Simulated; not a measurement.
Al₂Cu (I4/mcm, No. 140) was calculated with PBEsol (plane waves, PAW).

Run with plane-wave cutoff 520 eV, 18×18×18 k mesh, Fermi–Dirac smearing of 0.088 eV width (set automatically), no spin polarisation, scalar-relativistic PAW data made under PBE.

Computed at the level's own relaxed cell.

Hill averages of the elastic tensor: K = 109.1 GPa, G = 45.1 GPa. Volume 14.453 Å³/atom, mean atomic mass 39.170 u.

Q: Work out the density, the sound velocities of a polycrystal and the elastic Debye temperature, and Pugh's ratio at this level.

A: ρ = 1.66054 × 39.170/14.453 = 4.500 g/cm³. v_l = √[(K + 4G/3)/ρ] = 6.132 km/s and v_t = √(G/ρ) = 3.166 km/s. The mean follows from 3/v_m³ = 1/v_l³ + 2/v_t³: v_m = 3.545 km/s. Θ_D = (ħ/k_B) v_m (6π²/V)^(1/3) = 76.38 K Å s/km × 3.545 × 1.6002 Å⁻¹ = 433 K, counting all atoms of the cell. K/G = 2.42, to be set beside Pugh's rough bound of 1.75 between brittle and ductile metals.
